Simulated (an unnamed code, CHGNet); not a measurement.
## Ladder of methods for the enthalpy of formation of C11b MoSi2

Reference value: -0.496 eV/atom (measured, 298 K, copied from a table, unchecked, no zero-point or thermal correction; as tabulated in Wang et al. (2021), doi:10.1038/s41598-021-94550-5).

```csv
level (code),value (eV/atom),difference (eV/atom)
CHGNet-r²SCAN (CHGNet),-0.484,+0.012
LDA (unnamed code),-0.589,-0.093
PBE (unnamed code),-0.495,+0.001
PBEsol (unnamed code),-0.604,-0.108
PBE-D3(BJ) (unnamed code),-0.627,-0.131
PBE-D4 (unnamed code),-0.626,-0.130
r²SCAN (unnamed code),-0.472,+0.024
HSE06 (unnamed code),-0.554,-0.058
PBE0 (unnamed code),-0.579,-0.083
```

Nearest, and too close to rank with a margin of 0.050 eV/atom (twice that across the reference) picked here for doubts on the reference and the settings, and for temperature and zero-point motion: PBE (+0.001 eV/atom), CHGNet-r²SCAN (+0.012 eV/atom), r²SCAN (+0.024 eV/atom), HSE06 (-0.058 eV/atom), PBE0 (-0.083 eV/atom), LDA (-0.093 eV/atom). Farthest off: PBE-D3(BJ) (-0.131 eV/atom), PBE-D4 (-0.130 eV/atom). Within 0.1 eV/atom: CHGNet-r²SCAN, LDA, PBE, r²SCAN, HSE06, PBE0. Of the first-principles levels, only PBE and r²SCAN come within 0.050 eV/atom. The other levels without exact exchange (LDA, PBEsol, PBE-D3(BJ), PBE-D4) and both hybrids give too negative a value.

The measured value isn't corrected to a static lattice, so vibrations enter the comparison.  HSE06: hybrids on metals are sensitive to the k mesh and can open a false gap. PBE0: the run has no spin polarisation, which suits MoSi2, Mo and Si, all non-magnetic in experiment. Each level is taken at its own relaxed cell. Cutoffs and k meshes differ between the levels. The unnamed code's density-functional and Hartree–Fock values are scalar-relativistic unless marked +SOC, with PAW data made under PBE.

Machine-learned potentials (CHGNet-r²SCAN) are trained on DFT data, which may include these solids.

Differences are worked out from the printed values.

The unnamed code is a quantum-chemistry and plane-wave program.
